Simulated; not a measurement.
## One base run on a (001) slab of InAgTe2 (cut from a parent of space group no. 122; 16 atoms in the cell) and variants with one to three settings moved

```yaml
crystal:
  lattice:
    - [6.43536, 0.00000, 0.00000]
    - [0.00000, 6.43536, 0.00000]
    - [0.00000, 0.00000, 25.25990]
  atoms:
    - { symbol: In, position: [0.50000, 0.50000, 0.72288] }
    - { symbol: In, position: [0.50000, 0.00000, 0.34080] }
    - { symbol: In, position: [0.00000, 0.00000, 0.46816] }
    - { symbol: In, position: [0.00000, 0.50000, 0.59552] }
    - { symbol: Ag, position: [0.00000, 0.00000, 0.72288] }
    - { symbol: Ag, position: [0.00000, 0.50000, 0.34080] }
    - { symbol: Ag, position: [0.50000, 0.50000, 0.46816] }
    - { symbol: Ag, position: [0.50000, 0.00000, 0.59552] }
    - { symbol: Te, position: [0.24635, 0.25000, 0.27712] }
    - { symbol: Te, position: [0.75000, 0.25365, 0.40448] }
    - { symbol: Te, position: [0.75365, 0.75000, 0.27712] }
    - { symbol: Te, position: [0.25000, 0.74635, 0.40448] }
    - { symbol: Te, position: [0.74635, 0.75000, 0.53184] }
    - { symbol: Te, position: [0.25000, 0.75365, 0.65920] }
    - { symbol: Te, position: [0.25365, 0.25000, 0.53184] }
    - { symbol: Te, position: [0.75000, 0.24635, 0.65920] }
```

Base run A: PBE, self-consistent single point.

Its settings: basis.ecutwfc = 420 eV; kpoints.mp_grid.grid = 3 3 1; hamiltonian.xc = pbe; hamiltonian.pseudopotentials = {kind: paw} (the program's default PAW files); scf.occupations.method = gaussian; scf.occupations.width = 0.05 eV.

The starting cell comes from a database of computed structures (which also holds hypothetical and non-ambient phases and stackings), without a prior relaxation at this level. The slab is cut from that crystal, and its faces are unrelaxed. Its lattice was rescaled in the plane by a random factor within 2.5 % of one. Spin-orbit coupling is off. Spin polarisation is off, though cut faces can carry moments; the slab shows no gap. In the base run, forces exceed 1 eV/Å.

ΔF is the free energy per atom less that of run A. 

Run A gave: largest force (eV/Å) 1.527; k-points 5.

Runs:
- B: kpoints.mp_grid.shift: default → 0.5 0.5 0
- C: vacuum of 12 angstrom (first run: 14 Å); efield.axis: default → 3; efield.dipole_correction: default → true
- D: scf.convergence.dr2_threshold: default (1e-07 eV) → 0.001 eV
- E: kpoints.mp_grid.grid: 3 3 1 → 5 5 1
- F: kpoints.mp_grid.grid: 3 3 1 → 1 1 1; scf.occupations.width: 0.05 eV → 0.3 eV
- G: scf.eigensolver.kind: default (the program chose band_cg) → davidson
- H: scf.mixing.preconditioner: default (the program chose LDOS) → kerker; scf.mixing.q_tf: default → 0.5
- I: scf.mixing.algorithm: default (the program chose MSR1) → broyden; scf.mixing.beta: default → 0.5

**Question.** What does run C change against A?

**Answer.** The free energy goes up by 1.7 meV/atom and the largest force moves little (1.527 to 1.523 eV/Å).

```json
[
 {"run": "A", "ΔF (meV/atom)": "0.00", "largest force (eV/Å)": "1.527", "k-points": "5"},
 {"run": "B", "ΔF (meV/atom)": "0.36", "largest force (eV/Å)": "1.503", "k-points": "5"},
 {"run": "C", "ΔF (meV/atom)": "1.75", "largest force (eV/Å)": "1.523", "k-points": "5"},
 {"run": "D", "ΔF (meV/atom)": "0.02", "largest force (eV/Å)": "1.526", "k-points": "5"},
 {"run": "E", "ΔF (meV/atom)": "-2.1", "largest force (eV/Å)": "1.487", "k-points": "13"},
 {"run": "F", "ΔF (meV/atom)": "99.9", "largest force (eV/Å)": "1.049", "k-points": "1"},
 {"run": "G", "ΔF (meV/atom)": "0.00", "largest force (eV/Å)": "1.527", "k-points": "5"},
 {"run": "H", "ΔF (meV/atom)": "0.00", "largest force (eV/Å)": "1.527", "k-points": "5"},
 {"run": "I", "ΔF (meV/atom)": "0.00", "largest force (eV/Å)": "1.527", "k-points": "5"}
]
```

Keys are those of the program.
